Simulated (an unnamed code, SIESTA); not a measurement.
A SIESTA input for a self-consistent single point of BeO (P6_3mc, 8 atoms in the cell) (DFT, GGA PBE, numerical atomic orbitals DZP, PseudoDojo PBE standard norm-conserving potentials (rewritten from UPF to PSML)):

```
# files in the folder: Be.psml O.psml (PseudoDojo PBE standard)
SystemName  BeO
SystemLabel BeO

NumberOfAtoms                8
NumberOfSpecies              2
%block ChemicalSpeciesLabel
  1 4 Be
  2 8 O
%endblock ChemicalSpeciesLabel
LatticeConstant              2.743664 Ang
%block LatticeVectors
     1.000000000    0.000000000    0.000000000
    -0.500000000    0.866025505    0.000000000
     0.000000000    0.000000000    3.273743797
%endblock LatticeVectors
AtomicCoordinatesFormat      Ang
%block AtomicCoordinatesAndAtomicSpecies
     0.000000000    0.000000000    0.000000000  1
     0.000000000    0.000000000    4.491026500  1
     1.371833372    0.792026875    6.738156520  1
    -0.000001372    1.584056125    2.247130020  1
     0.000000000    0.000000000    7.294864164  2
     0.000000000    0.000000000    2.803837664  2
     1.371833372    0.792026875    5.059500634  2
    -0.000001372    1.584056125    0.568474134  2
%endblock AtomicCoordinatesAndAtomicSpecies

XC.functional                GGA
XC.authors                   PBE
PAO.BasisSize                DZP
PAO.EnergyShift              0.01 Ry
PAO.Polarization.NonPerturbative true
MeshCutoff                   400 Ry
%block kgrid.MonkhorstPack
    7   0   0  0.0
    0   7   0  0.0
    0   0   2  0.0
%endblock kgrid.MonkhorstPack
OccupationFunction           MP
OccupationMPOrder            0
ElectronicTemperature        3156.43 K

MaxSCFIterations             150
SCF.Mixer.Method             Pulay
SCF.Mixer.Weight             0.25
SCF.Mixer.History            8
SCF.DM.Tolerance             1.0E-04
Diag.ParallelOverK           true
WriteForces                  true
```

Task: Translate this input to the unnamed code.

Result: One input that does it (others would too):

Unnamed-code input:
```yaml
crystal:
  lattice:
    - [2.743664, 0.000000, 0.000000]
    - [-1.371832, 2.376083, 0.000000]
    - [0.000000, 0.000000, 8.982053]
  atoms:
    - { symbol: Be, position: [0.000000, 0.000000, 0.000000] }
    - { symbol: Be, position: [0.000000, 0.000000, 0.500000] }
    - { symbol: Be, position: [0.666667, 0.333333, 0.750180] }
    - { symbol: Be, position: [0.333333, 0.666667, 0.250180] }
    - { symbol: O, position: [0.000000, 0.000000, 0.812160] }
    - { symbol: O, position: [0.000000, 0.000000, 0.312160] }
    - { symbol: O, position: [0.666667, 0.333333, 0.563290] }
    - { symbol: O, position: [0.333333, 0.666667, 0.063290] }
kpoints:
  mp_grid: { grid: [7, 7, 2] }
hamiltonian:
  xc: pbe
  pseudopotentials: { paw: { folder: ./paw }, kind: paw }
scf:
  occupations: { method: gaussian, width: 0.02 Ry }
output:
  forces: true
  eigenvalues: true
  stress: true
```

Basis settings and potentials, where a program has them, do not carry over. This input uses DFT, PBE, plane waves, PAW files. The width in Ry is rounded to four decimals.

The starting cell was generated: these elements placed on a structure prototype, without a prior relaxation; it need not be a known phase or ordering of this composition. Its lattice was rescaled by a random factor within 2.5 % of one.
